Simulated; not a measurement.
The structure below was relaxed with r2SCAN (plane waves to 500 eV, PAW, spin-orbit coupling left out), at P = 45 GPa.

```xyz
1
Lattice="-1.5101 1.5101 1.5101 1.5101 -1.5101 1.5101 1.5101 1.5101 -1.5101" Properties=species:S:1:pos:R:3 pbc="T T T"
Mo     0.0000     0.0000     0.0000
```

### Question
Find the space group and the Wyckoff positions.

### Answer
Space group Im-3m (No. 229); a = 3.020 Å, b = 3.020 Å, c = 3.020 Å, α = 90.00°, β = 90.00°, γ = 90.00°

| atom | site | symmetry | x | y | z |
|---|---|---|---|---|---|
| Mo | 2a | m-3m | 0.0000 | 0.0000 | 0.0000 |

### Question
Describe the coordination.

### Answer
The crystal has 2 atoms in its conventional cell. Cell: a = 3.020 Å, b = 3.020 Å, c = 3.020 Å, α = 90.00°, β = 90.00°, γ = 90.00°. Mo is surrounded by 8 Mo at 2.616 Å and 6 Mo at 3.020 Å. (Neighbours: up to the widest gap in distance over summed covalent radii, below 1.35, at either atom.)

Relaxations can't break the symmetry they start with, and stability was not tested. Real molybdenum is known to stay body-centred cubic at this pressure.

The program is a first-principles code.
